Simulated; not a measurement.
The reference is LaWN3 (space group Amm2, No. 38; a = 3.969 Å, b = 7.820 Å, c = 8.187 Å; a cell from a computed database, its experimental status unchecked).

Level of theory: PBEsol, PAW, 420 eV (without spin-orbit coupling).

One change was made to it. Results:

The band gap is still zero; the shortest interatomic distance rises by 0.014 Å to 1.849 Å.

Problem. What was done to the base?
(A) pressure 0.7 GPa
(B) pressure 7.5 GPa
(C) pressure 0.3 GPa
(D) pressure −2 GPa
(E) pressure 1.5 GPa

Solution. B, pressure 7.5 GPa. For comparison, the shortest interatomic distance in the other runs: pressure 0.7 GPa gives 1.837 Å; pressure 0.3 GPa gives 1.836 Å; pressure −2 GPa gives 1.828 Å; pressure 1.5 GPa gives 1.839 Å.

Load acts through the strain it causes; cell and atoms are relaxed under it. No phonon test of stability was made. Competing high-pressure phases were not computed. All final runs are without spin polarisation. The zero or small gap of LaWN3 can change with the level of theory.
